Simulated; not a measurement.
The parent structure is ZnGeP2 in the chalcopyrite structure (space group I-42d, No. 122; a = 5.500 Å, c = 10.845 Å). Axes: x, y, z lie along a, b, c of the conventional cell.

Method: PBE (PAW; 420 eV plane waves; no spin-orbit coupling).

Before the change:

| Quantity | Value |
|---|---|
| Pressure | 0.00 GPa |

One thing is altered: uniaxial strain ε_xx = +2.25 %, all other strain components held at zero, atoms relaxed at fixed cell.

How does this affect the pressure and energy relative to the base?

The pressure (mean of the normal stresses, compression positive) goes from zero to -1.57 GPa; the energy grows by 3.8 meV/atom.

No phonon test of stability was made.
